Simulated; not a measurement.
## A computed series for MoSe2: stacking variants

Consider MoSe2 in the 2H-MoS2 type structure (space group P6_3/mmc, No. 194; a = 3.2770 Å, c = 12.7310 Å; layered, stacked along the Cartesian z axis).

Each stacking is relaxed in cell and atoms within its starting symmetry, which can hold layers with Se directly atop Se (as in the unshifted case) though they would gain energy by sliding; a/√3 is a third of the long diagonal of a hexagonal layer's cell, and shifts in brackets are in units of the in-plane vectors.

Levels (PAW, earlier PAW set): PBE-D3(BJ) (420 eV, no SOC); r2SCAN+rVV10 (500 eV, no spin-orbit coupling).

The base cell above is that of PBE-D3(BJ); each level relaxes its own structures.

```csv
case,"band gap, PBE-D3(BJ)","band gap, r2SCAN+rVV10"
"one layer a cell, next layer not shifted, start P-6m2",1.15 eV,1.34 eV
"one layer a cell, next layer shifted by a/√3 one way, start R3m",0.75 eV,1.01 eV
"two layers a cell, second shifted by a/√3 one way, start P-6m2",0.74 eV,1.00 eV
"two layers a cell, second turned by 180° and shifted by a/√3 one way (Se atop Se), start P6_3/mmc",1.14 eV,1.33 eV
"two layers a cell, second turned by 180° and shifted by a/√3 the other way (Mo above Mo, Se not atop Se), start P6_3/mmc",0.81 eV,1.06 eV
```

PBE-D3(BJ) lies below r2SCAN+rVV10 in every row, by 0.19 eV to 0.26 eV. They put the cases in the same order.

No phonon test of stability was made.
